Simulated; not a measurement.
For SrO2 (I4/mmm, No. 139; cell taken from a computed entry), r²SCAN (PAW) gives:

- equilibrium lattice constant a: 3.538 Å
- c axis length: 6.673 Å

Question: What does HSE06 (plane waves, PAW) give for the same quantities?

Answer: 
- lattice constant a: 3.538 Å (hardly moves)
- lattice parameter c: 6.698 Å (goes up by 0.4 %)

Changes are worked out from the printed values.

Unless a cell is named, each level is at its own relaxed cell (r²SCAN 13.92, HSE06 13.97 Å³/atom).

Caveats: the relaxation could not lower the start's symmetry, so the cell can be a saddle point above a distorted one (r²SCAN, HSE06). The program's density-functional and Hartree–Fock values are scalar-relativistic unless marked +SOC, with PAW data made under PBE.
